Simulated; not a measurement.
Worked sum: reaction energy

Consider the reaction energy. Reaction: Ni(CS2)2 (Pmmm) + Na (bcc) → NaNi(CS2)2 (Pmmm). A negative value means that the right-hand side lies lower.

NaNi(CS2)2 (Pmmm), 8 atoms in the cell; this is a structure built by hand that this text hasn't matched to a measured one; metallic (partly filled levels) with PBE; spin state with PBE: no moments. Conventional cell: a = 3.6758 Å, b = 6.0396 Å, c = 6.9216 Å, α = β = γ = 90.00°.

Ni(CS2)2 (Pmmm), 7 atoms in the cell; this is a structure built by hand that this text hasn't matched to a measured one; metallic (partly filled levels) with PBE; spin state with PBE: no moments. Conventional cell: a = 3.1563 Å, b = 5.9562 Å, c = 6.8521 Å, α = β = γ = 90.00°.

The program with PAW potentials; structures come from PBE+D3(BJ) relaxations, nuclei static, no net charge. The program runs with its default PAW set. Other levels take these structures, unless marked own geometry. The lattices are those relaxed with PBE+D3(BJ), so at other levels the solids can be strained, which adds to the spread. A dispersion term (D3(BJ), or D4 for r2SCAN) was computed beside these levels and is taken off wherever the name lacks it. The d electrons get no Hubbard U.

Total energies of the cells in eV, at zero smearing width. They compare only within one column; the weights balance every element.

```tsv
cell	atoms	weight	r2SCAN	r2SCAN+D4 (own geometry)
NaNi(CS2)2 (Pmmm)	8	+1	-11462.58157	-11463.27773
Ni(CS2)2 (Pmmm)	7	−1	-9971.46213	-9972.20212
Na (bcc)	1	−1	-1488.60513	-1488.61925
```

r2SCAN: (-11462.58157) − (-9971.46213) − (-1488.60513) = -2.514 eV.

r2SCAN+D4 (own geometry): (-11463.27773) − (-9972.20212) − (-1488.61925) = -2.456 eV.

What follows from the r2SCAN value: Per mole of the reaction as written, -2.514 eV × 96.485 = -242.6 kJ.
